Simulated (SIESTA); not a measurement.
A user runs SIESTA on CsSO3 (R3m, 5 atoms in the cell) and asks whether the run is sound. The aim is a self-consistent single point with DFT, LDA PW92, numerical atomic orbitals DZP, PseudoDojo LDA standard norm-conserving potentials (rewritten from UPF to PSML).

Cell that was meant: a = 5.0383 Å, b = 5.0383 Å, c = 5.0383 Å, α = 77.33°, β = 77.33°, γ = 77.33°.

Part of the input:

```
SCF.Mixer.Method             Pulay
SCF.Mixer.Weight             0.25
SCF.Mixer.History            8
SCF.DM.Tolerance             1.0E-01
SCF.H.Tolerance              1.0 eV
Diag.ParallelOverK           true
WriteForces                  true
```

Output (repeated stretches shortened):

```
reinit: Reading from file input.fdf

reinit: System Name: CsSO3
reinit: System Label: CsSO3

   [... lines left out ...]

outcell: Cell vector modules (Ang)   :    5.038275    5.038275    5.038275
outcell: Cell angles (23,13,12) (deg):     77.3292     77.3292     77.3292
outcell: Cell volume (Ang**3)        :    119.7533
new_DM -- step:     1
Initializing Density Matrix...

Attempting to read DM from file... Failed...
DM filled with atomic data:

InitMesh: MESH = 60 x 60 x 60 = 216000
InitMesh: Mesh cutoff (required, used) =   400.000   425.542 Ry

stepf: Methfessel-Paxton step function
       Using Hermite-Gauss polynomials of order  0
        iscf     Eharris(eV)        E_KS(eV)     FreeEng(eV)     dDmax    Ef(eV) dHmax(eV)
   scf:    1    -2262.474093    -2278.151649    -2278.151743  1.137509 -5.213139  6.580707
   scf:    2    -2285.509228    -2282.810052    -2282.810159  0.095003 -5.340873  1.827671
   scf:    3    -2283.240002    -2283.123439    -2283.123553  0.041091 -5.345441  0.775481
SCF Convergence by DM+H criterion
max |DM_out - DM_in|         :     0.0410905151
max |H_out - H_in|      (eV) :     0.7754805474
SCF cycle converged after 3 iterations

Using DM_out to compute the final energy and forces

siesta: E_KS(eV) =            -2283.1234

siesta: E_KS - E_eggbox =     -2283.1234

siesta: Atomic forces (eV/Ang):
     1   -0.000000   -0.000000   -0.175845
     2    0.000000   -0.000002    0.109956
     3   -0.000000    0.268498    0.022165
     4   -0.232523   -0.134248    0.022166
     5    0.232523   -0.134248    0.022166
   Tot    0.000000   -0.000000    0.000609
   Max    0.268498
   Res    0.131847    sqrt( Sum f_i^2 / 3N )
   Max    0.268498    constrained

   [... lines left out ...]
siesta: FreeEng =     -2283.123553
   [... lines left out ...]
siesta:     0.000000    0.016040    0.000000
siesta:    -0.000000    0.000000    0.022536

siesta: Cell volume =        119.753263 Ang**3

siesta: Pressure (static):
siesta:                Solid            Molecule  Units
siesta:          -0.00019828         -0.00020177  Ry/Bohr**3
siesta:          -0.01820515         -0.01852539  eV/Ang**3
siesta:         -29.16786376        -29.68094379  kBar
```

Question: Is anything amiss in this input, and did it matter?

Answer: The run is not sound. The fault is a convergence threshold that is too loose. A loop that stops early leaves an energy error of second order in the density error, but errors of first order in forces and stress. To fix it, tighten the threshold. The run converged in 3 iterations without an error; against the sound input the free energy rises by 4.9 meV/atom, the pressure goes from -3.13 to -2.92 GPa and the largest force goes from 0.226 to 0.269 eV/Å.

The sound input it was made from differs as follows (other fixes are possible):
```diff
-SCF.DM.Tolerance             1.0E-01
-SCF.H.Tolerance              1.0 eV
+SCF.DM.Tolerance             1.0E-05
```

With that input, the run converged in 11 iterations: free energy E − TS -2283.1478 eV; Fermi level (on the code's own zero) -5.26 eV; pressure -3.13 GPa; largest force (vector length) 0.226 eV/Å (DFT, LDA PW92, numerical atomic orbitals DZP, PseudoDojo LDA standard norm-conserving potentials (rewritten from UPF to PSML)).

On the sound input: the starting cell comes from a database of computed structures (which also holds hypothetical and non-ambient phases and stackings), without a prior relaxation at this level. Both runs are without spin polarisation, though the cell has an odd number of electrons (33); a magnetic state, which may lie lower, was not tried. Values carry the incompleteness of an atom-centred basis. With a pressure of about -3 GPa the cell is away from its equilibrium volume at this level.
